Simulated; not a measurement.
# H2S on the 1x1 (10-10) surface of wurtzite ZnO (cut with top plane O + Zn), one in a 2x1 cell, started at the site 'over O at depth 0.9 Å'

Host crystal: wurtzite ZnO, with a band gap (PBE, scalar-relativistic without spin-orbit coupling).

These are PBE with D3(BJ) dispersion (plane waves to 420 eV, PAW) values and carry that method's errors.

Set-up: 35 atoms, 9.4 Å thick at the start under the adsorbate (thin: gaps and levels are the slab's own); mesh 3x4x1; 0.01 eV smearing; dipole correction on; 16 atoms held, the rest relaxed; no symmetry held; no spin, no spin-orbit, no U. At the end it is bonded to O + Zn. In D3-corrected PBE it is, or lies within 0.03 eV of, the lowest of the starts that converged.

* **energy of the end state, in which the adsorbate came apart, against H2S(g)**: -1.80 eV
* **change of the step from the bottom to the top vacuum level, against the clean slab**: 0.80 eV
* **energy released by relaxation**: 1.67 eV
* **height of the binding atom over the mean of the host atoms within 0.3 Å of the top one**: 2.114 Å
* **largest move of a host atom**: 0.54 Å
* **note**: in the relaxation the adsorbate left its starting site by 1.8 Å
* **cost**: about 40 core-minutes (a rough figure)

A negative adsorption energy means that the adsorbate is more stable on the surface than in its reference.
